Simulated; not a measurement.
Adsorption energy and surface dipole of O on the 1x1 (10-10) surface of wurtzite ZnO (cut with top plane O + Zn), one in a 2x1 cell, started at the site 'top Zn #2', worked from the runs' numbers; total energies count from the potentials' own zero.

Host crystal: wurtzite ZnO, with a band gap (PBE, scalar-relativistic without spin-orbit coupling).

Method: PBE (plane waves to 420 eV, PAW).

Slab: 33 atoms, 9.4 Å thick at the start under the adsorbate (thin: gaps and levels are the slab's own); k 3x4x1, smearing 0.01 eV, dipole-corrected; 16 atoms held, the rest relaxed; symmetry of the start imposed; spin-polarised, ending with about 2.0 μB a cell; orders that need a larger cell were not tried, no spin-orbit, no U, no dispersion correction. It is one chosen start, not shown to be the lowest state of the adsorbate.

| quantity | value |
|---|---|
| slab with the adsorbate | -62748.255 eV |
| clean slab, same cell and mesh | -62185.886 eV |
| reference, ½ O2(g) | -564.968 eV |
| area of the cell | 34.72 Å² |
| change of the step from the bottom to the top vacuum level | 0.831 eV |

Task: What is the adsorption energy against this reference?

Result: E(slab + adsorbate) − E(slab) − E(reference) = 2.60 eV, so in this state the adsorbate is less stable than in the reference, at a coverage of 2.88 a nm².

Task: What dipole does adsorption add to the slab along the outward normal (Helmholtz relation, ε₀ = 0.005526 e/(V·Å))?

Result: p = −ε₀·A·ΔV = -0.159 e·Å = -0.77 D; its negative end points to the vacuum, which raises the vacuum level.
